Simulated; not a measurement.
Given:

A slab with vacuum along the third vector:

```
CELL_PARAMETERS angstrom
      4.36992     0.00000     0.00000
      0.00000     6.18000     0.00000
      0.00000     0.00000    27.00000
ATOMIC_POSITIONS crystal
  Te 0.00000 0.75574 0.29050
  Zn 0.50000 0.55702 0.31801
  Te 0.50000 0.23290 0.38037
  Zn 0.00000 0.98070 0.37424
  Te 0.00000 0.73757 0.45785
  Zn 0.50000 0.48608 0.46151
  Te 0.50000 0.23757 0.54215
  Zn 0.00000 0.98608 0.53849
  Te 0.00000 0.73290 0.61963
  Zn 0.50000 0.48070 0.62576
  Te 0.50000 0.25574 0.70950
  Zn 0.00000 0.05702 0.68199
```

Slab: 12 atoms, Te6Zn6, 10.9 Å thick at the start; k 4x3x1, smearing 0.025 eV, dipole-corrected; single point; on the structure that PBE left under its start's symmetry; no spin, no spin-orbit, no U.

Predict the electron affinity (the ionisation potential less the bulk band gap) from HSE06, at the PBE geometry.

3.75 eV

Give the ionisation potential (bulk valence edge below the top vacuum level) at the level HSE06, at the PBE geometry.

5.83 eV

Estimate the surface energy (mean of both faces) that HSE06, at the PBE geometry returns for this input.

0.27 J/m²
